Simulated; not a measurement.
A geometry from early in the relaxation of a Au slab with (111) faces (7 atoms a cell, 7 planes), at the in-plane lattice given.

```xyz
7
Lattice="2.8850 0.0000 0.0000 1.4425 2.4985 0.0000 0.0000 0.0000 31.5000" Properties=species:S:1:pos:R:3 pbc="T T T"
Au     0.0000     0.0000     8.0000
Au     1.4425     0.8328    10.3556
Au     2.8850     1.6657    12.7112
Au     0.0000     0.0000    15.0668
Au     1.4425     0.8328    17.4224
Au     2.8850     1.6657    19.7780
Au     0.0000     0.0000    22.1335
```

Set-up: 7 atoms; mesh 12x12x1; 0.1 eV smearing; dipole correction on; one frame; held to the start's symmetry, so lower structures may exist; no spin, no spin-orbit, no U.

Which of the free atoms feel forces over three tenths of the largest in PBE, and what are they?



```
atom  Fx (eV/Å)    Fy     Fz
----  ---------  ----  -----
Au1        0.00  0.00  -0.50
Au7        0.00  0.00   0.50
```
